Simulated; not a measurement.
Phonon-limited transport in MoRh (Pmma)

Data:

```
CELL_PARAMETERS angstrom
      4.38409     0.00000     0.00000
      0.00000     2.71870     0.00000
      0.00000     0.00000     4.77980
ATOMIC_POSITIONS crystal
  Mo 0.75000 0.00000 0.17140
  Mo 0.25000 0.00000 0.82860
  Rh 0.75000 0.50000 0.67327
  Rh 0.25000 0.50000 0.32673
```

These are PBEsol, DFPT electron-phonon coupling, linearised Boltzmann equation (plane waves, PAW, scalar-relativistic) values and carry that method's errors. Cell: relaxed with this functional, without spin-orbit coupling.

```yaml
resistivity at 300 K: 11.6 (x), 9.9 (y), 11.4 (z) μΩ·cm
resistivity at 77 K: 1.27 (x), 0.96 (y), 1.18 (z) μΩ·cm
electron mean free path at 300 K (weighted by the current that each state carries): 6.7 (x), 6.3 (y), 7.2 (z) nm
electron-phonon coupling λ: 0.50
transport coupling λ_tr: 0.50 (x), 0.54 (y), 0.43 (z)
logarithmic_mean_phonon_energy: 21 meV
density of states at the Fermi level: 1.46 states/(eV·spin·cell)
drude_plasma_energy: 6.8 (x), 7.6 (y), 6.5 (z) eV
Tc for μ* = 0.10 (anisotropic Eliashberg): 3.3 K
Tc for μ* = 0.13 (anisotropic Eliashberg): 2.1 K
```

A metal at this level (no band gap). Only scattering by harmonic phonons is included (no impurities, grain boundaries, electron-electron scattering or thermal expansion). Spin-orbit coupling is left out. Spin fluctuations, which work against superconductivity with these elements, are left out. For metals of groups 4 to 10, Tc at these values of μ* can lie well above the measured one. At a coupling this weak a few per cent in λ move Tc by tens of per cent. Halving the electron mesh (20x32x20) moves the resistivity by up to 6 % at 300 K, the mean free path by up to 6 %, the coupling by up to 4 %, Tc by up to 4 %. Smearing 0.20 eV; phonons on a 3x5x3 q mesh, which this run doesn't test and which matters most at low temperature. Tc comes from the anisotropic Migdal-Eliashberg equations with μ*, a chosen number, referred to 22 meV.

Computed structure with no diffraction record at hand here (it may be known, metastable or hypothetical): MoRh (Pmma).
